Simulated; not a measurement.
# Response to strain in SrO

Start from SrO in the rock salt structure (space group Fm-3m, No. 225; a = 5.122 Å).

Strains are applied to the cell and any free atomic positions relax.

The values are results of PBEsol (PAW, no spin-orbit coupling), not measurements.

Notes on the quantities. energy relative to the base: free energy F.

```json
[
 {"isotropic strain (%)": "-2.5", "energy relative to the base (meV/atom)": "30.2"},
 {"isotropic strain (%)": "-1.5", "energy relative to the base (meV/atom)": "10.4"},
 {"isotropic strain (%)": "-0.5", "energy relative to the base (meV/atom)": "?"},
 {"isotropic strain (%)": "0", "energy relative to the base (meV/atom)": "0.0"},
 {"isotropic strain (%)": "0.5", "energy relative to the base (meV/atom)": "1.1"},
 {"isotropic strain (%)": "1", "energy relative to the base (meV/atom)": "4.3"},
 {"isotropic strain (%)": "2", "energy relative to the base (meV/atom)": "16.5"},
 {"isotropic strain (%)": "2.5", "energy relative to the base (meV/atom)": "25.4"},
 {"isotropic strain (%)": "3", "energy relative to the base (meV/atom)": "35.9"}
]
```

### Question
Fit ΔE = Aε² + Bε³ (ε in %) to the rows shown and predict the withheld row.

### Answer
Least squares on the printed values gives A = 4.44 and B = -0.15 meV/atom (largest residual 0.1 meV/atom); this predicts 1.1 meV/atom, and the run gives 1.1 meV/atom, in agreement.

No phonon test of stability was made.
